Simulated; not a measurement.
Consider the following.

End structure of a constructed model of the (111) surface of fcc Ag, a pseudomorphic layer of Ru in the other hollow (bottom of the slab: a bare face, its two planes held):

```yaml
crystal:
  lattice:
    - [2.93338, 0.00000, 0.00000]
    - [-1.46669, 2.54038, 0.00000]
    - [0.00000, 0.00000, 30.50000]
  atoms:
    - { symbol: Ag, position: [0.33333, 0.66667, 0.26249] }
    - { symbol: Ag, position: [0.66667, 0.33333, 0.34102] }
    - { symbol: Ag, position: [0.00000, 0.00000, 0.41949] }
    - { symbol: Ag, position: [0.33333, 0.66667, 0.49828] }
    - { symbol: Ag, position: [0.66667, 0.33333, 0.57694] }
    - { symbol: Ag, position: [0.00000, 0.00000, 0.65562] }
    - { symbol: Ru, position: [0.66667, 0.33333, 0.72978] }
```

Set-up: 7 atoms, 14.5 Å thick at the start with caps and adatoms; mesh 15x15x1; 0.1 eV smearing; dipole correction on; 2 atoms held, the rest relaxed; symmetry of the start imposed; no spin, no spin-orbit, no U. In PBE it is, or lies within 0.01 eV a 1x1 cell of, the lowest of the 2 structures of its composition computed so far; subsurface sites and larger cells were not tried.

**Question.** What is the computed work function of the top face (unnamed code with PBE)?

**Answer.** 5.34 eV
